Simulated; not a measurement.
The parent structure is ZnSe in the zinc blende structure (space group F-43m, No. 216; a = 5.733 Å). Axes: x, y, z lie along the cube axes.

The values are results of PBE, scalar-relativistic without spin-orbit coupling, not measurements.

One thing is altered: tensor shear ε_yz = +2.62 % (engineering shear γ = 0.0524), atoms relaxed at fixed cell.

Task: Predict the stress tensor and what it implies for the stiffness.

Result: Stress of the strained cell less that of the base (GPa, compression positive):
```
  -0.01    0.00    0.00
   0.00    0.06   -1.95
   0.00   -1.95    0.06
```

Then −Δσ/γ with γ = 2ε = 0.0524 gives secant stiffness values (nonlinear terms included at this strain): C44 ≈ 37 GPa.

As a check, the harmonic strain energy −½ V₀ Δσ:ε is 7.5 meV/atom; the computed energy rise is 7.5 meV/atom.

No phonon test of stability was made.
